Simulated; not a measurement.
The parent structure is Ag2S in the anti-fluorite structure (space group Fm-3m, No. 225; a model cell, its experimental status unchecked).

```yaml
crystal:
  lattice:
    - [0.00000, 3.09565, 3.09565]
    - [3.09565, 0.00000, 3.09565]
    - [3.09565, 3.09565, 0.00000]
  atoms:
    - { symbol: S, position: [0.00000, 0.00000, 0.00000] }
    - { symbol: Ag, position: [0.25000, 0.25000, 0.25000] }
    - { symbol: Ag, position: [0.75000, 0.75000, 0.75000] }
```

Cartesian axes are those of the cell as printed.

All numbers come from plane-wave PAW DFT at the r2SCAN level (unnamed code 500 eV), scalar-relativistic without spin-orbit coupling.

It is then changed as follows: an isotropic linear strain of +1.46 %; the atoms relax in the strained cell.

Problem. Predict the stress tensor and what it implies for the stiffness.

Solution. Stress of the strained cell less that of the base (GPa, compression positive):
```
   -2.8     0.0     0.0
    0.0    -2.8     0.0
    0.0     0.0    -2.8
```

Then B = −ΔP/(ΔV/V₀) with ΔV/V₀ = 0.0444 gives secant stiffness values (nonlinear terms included at this strain): B ≈ 63 GPa.

As a check, the harmonic strain energy −½ V₀ Δσ:ε is 7.6 meV/atom; the computed energy rise is 8.0 meV/atom.

No phonon test of stability was made. All final runs are without spin polarisation. This is not the structure that Ag2S has at room temperature and ambient pressure.
